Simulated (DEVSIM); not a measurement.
Structure: TiN/Al2O3/p-InP capacitor, at 250 K.

```tsv
layer (left to right)	material	thickness (nm)	Na (cm⁻³)
1	Al2O3	28.0	-
2	InP	5500	1.3e16
```

Metal gate on the left, work function 4.7 eV. Fixed charge at the semiconductor interface -1e10 cm⁻² (in units of +e); no interface traps.

The device is made up for the run: typed textbook-type constants, with dimensions and the other settings drawn at random. Values at 300 K; Nc and Nv go as T^1.5, mobilities as T to minus their exponent, the gap by Varshni's rule with the affinity fixed.

| parameter | Al2O3 | InP |
|---|---|---|
| gap (eV) | 6.8 | 1.344 |
| affinity (eV) | 1.35 | 4.38 |
| permittivity | 9 | 12.5 |
| Nc (cm⁻³) | - | 5.7e17 |
| Nv (cm⁻³) | - | 1.1e19 |
| Varshni α (eV/K) | - | 0.000363 |
| Varshni β (K) | - | 162 |

DEVSIM, 1D Poisson equation in equilibrium, Boltzmann statistics, complete ionisation; no quantum confinement or tunnelling. Metal contacts follow the ideal Schottky-Mott rule: no Fermi-level pinning, no interface dipoles.

The substrate doping was swept, all else fixed.

```
substrate doping (cm^-3)  threshold voltage (band bending 2φF) (V)  minimum of the low-frequency capacitance (μF/cm²)  flat-band voltage (V)
------------------------  ----------------------------------------  -------------------------------------------------  ---------------------
6.5e14                                                        0.24                                            0.00797                  -0.83
1.3e15                                                        0.28                                             0.0109                  -0.84
2.6e15                                                        0.32                                             0.0149                  -0.86
6.5e15                                                        0.41                                             0.0224                  -0.88
1.3e16                                                        0.51                                             0.0303                  -0.89
2.6e16                                                           ?                                                  ?                  -0.91
```

Some entries are withheld; supply them.


- 2.6e16, threshold voltage (band bending 2φF) (V): 0.63
- 2.6e16, minimum of the low-frequency capacitance (μF/cm²): 0.0405
